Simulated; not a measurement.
Consider a (001) superlattice of 6 double layers of AlAs and 6 of InP (both in the zinc blende type), in-plane lattice that of Ge; the first cation plane of InP is replaced by that of AlAs, so both interfaces are alike; the cell holds Al7As6P6In5. Offsets are the edge of InP less that of AlAs.

Methods: PBE (plane waves to 420 eV, PAW); HSE06 (plane waves to 420 eV, PAW). Geometries and values that name no level are of the first. No spin–orbit coupling; PBE gaps are too small against experiment. Its k-point mesh 6×6×1, Fermi–Dirac width 0.01 eV. HSE06 ran on meshes of its own (5×5×4, 5×5×3); its edges and gaps are taken over the mesh and over extra points off it, mostly where PBE has its edges.

### Question
Predict its period, gap and band alignment.

### Answer
period: 35.06 Å
in-plane lattice vector: 4.078 Å
strain of bulk AlAs held on this lattice, in plane and along the normal: +0.66 %, then -0.64 %
strain of bulk InP held on this lattice, in plane and along the normal: -3.23 %, then +3.33 %
PBE gap of the superlattice over the mesh and listed points off it: 1.05 eV
valence offset, InP less AlAs (PBE): +0.21 eV
conduction offset, InP less AlAs (PBE): -0.74 eV
alignment (PBE): type I (straddling)
valence offset, InP less AlAs (HSE06 edges on the PBE line-up): +0.23 eV
conduction offset, InP less AlAs (HSE06 edges on the PBE line-up): -0.58 eV
alignment (HSE06 edges on the PBE line-up): type I (straddling)
